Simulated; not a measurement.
Cell and atoms of amorphous Hf9Si9O38 on rock-salt TiN (001): The frame is taken from a snapshot of dynamics held at 1440 K (mean kinetic temperature of the stretch 1429 K), run with the CHGNet potential and a short-range wall. O and N atoms were pushed apart under 1.9 Å during the dynamics, to hinder bonds among them. The film was packed at a set density and make-up, and crystal atoms are held in the hot stages. The stretch lasted under a few ps.

```yaml
crystal:
  lattice:
    - [8.49380, 0.00000, 0.00000]
    - [0.00000, 8.49380, 0.00000]
    - [0.00000, 0.00000, 18.98132]
  atoms:
    - { symbol: N, position: [0.22265, 0.99626, 0.01497] }
    - { symbol: N, position: [0.96740, 0.25527, 0.99323] }
    - { symbol: N, position: [0.23610, 0.52223, 0.01254] }
    - { symbol: N, position: [0.99847, 0.71497, 0.03187] }
    - { symbol: N, position: [0.75016, 0.97608, 0.02886] }
    - { symbol: N, position: [0.47968, 0.24913, 0.01491] }
    - { symbol: N, position: [0.74839, 0.51855, 0.01163] }
    - { symbol: N, position: [0.48729, 0.75755, 0.00705] }
    - { symbol: N, position: [0.24668, 0.26945, 0.12465] }
    - { symbol: N, position: [0.98814, 0.98841, 0.13353] }
    - { symbol: N, position: [0.23560, 0.74309, 0.12468] }
    - { symbol: N, position: [0.00299, 0.49689, 0.12626] }
    - { symbol: N, position: [0.75394, 0.24770, 0.13007] }
    - { symbol: N, position: [0.48263, 0.00417, 0.13631] }
    - { symbol: N, position: [0.72569, 0.73654, 0.12771] }
    - { symbol: N, position: [0.51792, 0.50897, 0.13545] }
    - { symbol: N, position: [0.26951, 0.00792, 0.25158] }
    - { symbol: N, position: [0.99751, 0.27690, 0.23380] }
    - { symbol: N, position: [0.24503, 0.51158, 0.26061] }
    - { symbol: N, position: [0.98927, 0.77490, 0.26031] }
    - { symbol: N, position: [0.76882, 0.00987, 0.25540] }
    - { symbol: N, position: [0.49219, 0.27451, 0.24904] }
    - { symbol: N, position: [0.74515, 0.51834, 0.25184] }
    - { symbol: N, position: [0.52215, 0.77156, 0.24828] }
    - { symbol: N, position: [0.27817, 0.25596, 0.36271] }
    - { symbol: N, position: [0.02613, 0.01482, 0.35981] }
    - { symbol: N, position: [0.26521, 0.77559, 0.35155] }
    - { symbol: N, position: [0.00817, 0.51541, 0.35554] }
    - { symbol: N, position: [0.73142, 0.26558, 0.35294] }
    - { symbol: N, position: [0.51332, 0.03442, 0.36546] }
    - { symbol: N, position: [0.77797, 0.77711, 0.38656] }
    - { symbol: N, position: [0.50425, 0.52270, 0.36417] }
    - { symbol: Ti, position: [0.00632, 0.99365, 0.02589] }
    - { symbol: Ti, position: [0.25729, 0.27144, 0.00183] }
    - { symbol: Ti, position: [0.00169, 0.51893, 0.99879] }
    - { symbol: Ti, position: [0.23600, 0.75396, 0.01578] }
    - { symbol: Ti, position: [0.47830, 0.98747, 0.02131] }
    - { symbol: Ti, position: [0.72722, 0.30650, 0.01282] }
    - { symbol: Ti, position: [0.50027, 0.53096, 0.01647] }
    - { symbol: Ti, position: [0.72365, 0.75489, 0.01674] }
    - { symbol: Ti, position: [0.97855, 0.23516, 0.12108] }
    - { symbol: Ti, position: [0.24848, 0.00799, 0.13745] }
    - { symbol: Ti, position: [0.00324, 0.74664, 0.15668] }
    - { symbol: Ti, position: [0.21566, 0.49417, 0.13374] }
    - { symbol: Ti, position: [0.48355, 0.25772, 0.13499] }
    - { symbol: Ti, position: [0.74432, 0.99218, 0.12392] }
    - { symbol: Ti, position: [0.49063, 0.76788, 0.14099] }
    - { symbol: Ti, position: [0.76295, 0.49324, 0.13425] }
    - { symbol: Ti, position: [0.00248, 0.04056, 0.24892] }
    - { symbol: Ti, position: [0.23846, 0.23473, 0.23867] }
    - { symbol: Ti, position: [0.99437, 0.51310, 0.25292] }
    - { symbol: Ti, position: [0.25343, 0.77158, 0.24730] }
    - { symbol: Ti, position: [0.54528, 0.04026, 0.25151] }
    - { symbol: Ti, position: [0.75008, 0.27803, 0.24877] }
    - { symbol: Ti, position: [0.50350, 0.50696, 0.24314] }
    - { symbol: Ti, position: [0.75134, 0.73690, 0.23745] }
    - { symbol: Ti, position: [0.00531, 0.25245, 0.33973] }
    - { symbol: Ti, position: [0.26826, 0.99715, 0.38135] }
    - { symbol: Ti, position: [0.00210, 0.80713, 0.36326] }
    - { symbol: Ti, position: [0.24269, 0.52413, 0.36288] }
    - { symbol: Ti, position: [0.50127, 0.27776, 0.37055] }
    - { symbol: Ti, position: [0.76077, 0.03104, 0.37282] }
    - { symbol: Ti, position: [0.51336, 0.76468, 0.35646] }
    - { symbol: Ti, position: [0.75033, 0.48814, 0.36226] }
    - { symbol: Hf, position: [0.22984, 0.30042, 0.47991] }
    - { symbol: Hf, position: [0.44369, 0.04724, 0.70472] }
    - { symbol: Hf, position: [0.45980, 0.71727, 0.62745] }
    - { symbol: Hf, position: [0.09664, 0.68513, 0.66163] }
    - { symbol: Hf, position: [0.79819, 0.95393, 0.68172] }
    - { symbol: Hf, position: [0.74375, 0.76008, 0.49557] }
    - { symbol: Hf, position: [0.72483, 0.96500, 0.85157] }
    - { symbol: Hf, position: [0.89965, 0.62851, 0.82290] }
    - { symbol: Hf, position: [0.72267, 0.40283, 0.68618] }
    - { symbol: Si, position: [0.15338, 0.64792, 0.50454] }
    - { symbol: Si, position: [0.32686, 0.01867, 0.88548] }
    - { symbol: Si, position: [0.48754, 0.53199, 0.83346] }
    - { symbol: Si, position: [0.49797, 0.08172, 0.51077] }
    - { symbol: Si, position: [0.26598, 0.79606, 0.80559] }
    - { symbol: Si, position: [0.33986, 0.36989, 0.71067] }
    - { symbol: Si, position: [0.93641, 0.24520, 0.90673] }
    - { symbol: Si, position: [0.90753, 0.39805, 0.51967] }
    - { symbol: Si, position: [0.07989, 0.15110, 0.65027] }
    - { symbol: O, position: [0.87247, 0.85143, 0.76694] }
    - { symbol: O, position: [0.58342, 0.87154, 0.68849] }
    - { symbol: O, position: [0.26441, 0.19138, 0.90804] }
    - { symbol: O, position: [0.52847, 0.99724, 0.92082] }
    - { symbol: O, position: [0.14137, 0.23979, 0.58166] }
    - { symbol: O, position: [0.68545, 0.51780, 0.79936] }
    - { symbol: O, position: [0.77889, 0.51404, 0.48108] }
    - { symbol: O, position: [0.45105, 0.71993, 0.83010] }
    - { symbol: O, position: [0.49956, 0.02937, 0.59739] }
    - { symbol: O, position: [0.36039, 0.43473, 0.79488] }
    - { symbol: O, position: [0.82734, 0.81343, 0.59658] }
    - { symbol: O, position: [0.50965, 0.48536, 0.91838] }
    - { symbol: O, position: [0.90072, 0.58325, 0.71012] }
    - { symbol: O, position: [0.96756, 0.10105, 0.85647] }
    - { symbol: O, position: [0.22166, 0.20421, 0.71804] }
    - { symbol: O, position: [0.51410, 0.27104, 0.68333] }
    - { symbol: O, position: [0.56003, 0.69089, 0.53864] }
    - { symbol: O, position: [0.21933, 0.48244, 0.66657] }
    - { symbol: O, position: [0.24358, 0.75623, 0.56904] }
    - { symbol: O, position: [0.70692, 0.21024, 0.91848] }
    - { symbol: O, position: [0.22259, 0.85852, 0.89453] }
    - { symbol: O, position: [0.97814, 0.46063, 0.88669] }
    - { symbol: O, position: [0.90590, 0.20042, 0.68225] }
    - { symbol: O, position: [0.57763, 0.53652, 0.65148] }
    - { symbol: O, position: [0.13555, 0.65784, 0.79804] }
    - { symbol: O, position: [0.28641, 0.79085, 0.70051] }
    - { symbol: O, position: [0.82731, 0.35900, 0.59229] }
    - { symbol: O, position: [0.99120, 0.29266, 0.45939] }
    - { symbol: O, position: [0.66617, 0.99435, 0.47921] }
    - { symbol: O, position: [0.66709, 0.08098, 0.76447] }
    - { symbol: O, position: [0.78063, 0.76183, 0.89260] }
    - { symbol: O, position: [0.29564, 0.52387, 0.47152] }
    - { symbol: O, position: [0.02070, 0.77855, 0.45887] }
    - { symbol: O, position: [0.32085, 0.01749, 0.47277] }
    - { symbol: O, position: [0.32901, 0.97666, 0.79700] }
    - { symbol: O, position: [0.05729, 0.94126, 0.65351] }
    - { symbol: O, position: [0.02686, 0.55432, 0.54932] }
    - { symbol: O, position: [0.47000, 0.26858, 0.49710] }
```

All values below come from PBE, scalar-relativistic without spin-orbit coupling (plane waves to 420 eV, PAW). Sampling: a 2×2×1 Γ-centred mesh; Fermi-Dirac width 0.1 eV; no spin polarisation.

What static pressure (without the ions' kinetic part) does the frame have on this sampling and cutoff?

1.51 GPa

Which atoms bear the largest forces, and how large is the r.m.s. force component?

Si76 (7.53 eV/Å along [0.76, 0.18, 0.62]), Hf73 (5.94 eV/Å along [0.95, -0.17, 0.26]), O115 (5.93 eV/Å along [0.52, -0.41, 0.75]), Ti38 (5.09 eV/Å along [-0.31, -0.95, -0.10]), O92 (5.05 eV/Å along [-0.28, -0.55, -0.78]), O86 (5.00 eV/Å along [-0.70, -0.07, -0.71]), Si74 (4.76 eV/Å along [0.15, 0.96, -0.21]), N4 (4.64 eV/Å along [-0.15, 0.94, -0.30]). The r.m.s. component is 1.62 eV/Å.
